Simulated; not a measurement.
The reference is SrVO₃ in the cubic perovskite structure (space group Pm-3m, No. 221; a = 3.809 Å). Axes: x, y, z lie along the cube axes.

Computed with Kohn–Sham DFT with the PBEsol functional, run with PAW and 420 eV plane waves, scalar-relativistic without spin-orbit coupling.

Base values:

```
Quantity                        Result
-----------------------------  -------
Shortest interatomic distance  1.905 Å
Pressure                       0.0 GPa
```

Modification: tensor shear ε_yz = −3.82 % (engineering shear γ = -0.0764); the atoms relax in the strained cell.

Predict the new shortest interatomic distance, pressure and energy relative to the base.

The shortest interatomic distance is still 1.905 Å; the pressure (mean of the normal stresses, compression positive) goes from zero to 0.6 GPa; the energy rises by 25 meV/atom.

Without a gap, meshes like the base's 12×12×12 leave anisotropic stresses uncertain by several tenths of a GPa, and small strain energies with them. No phonon test of stability was made. Starting moments died away, wholly or in part, for the base; another magnetic solution may exist. No Hubbard U is applied, and correlation can decide whether such a compound is a metal. All final runs are without spin polarisation. An odd electron count without spin: SrVO3.
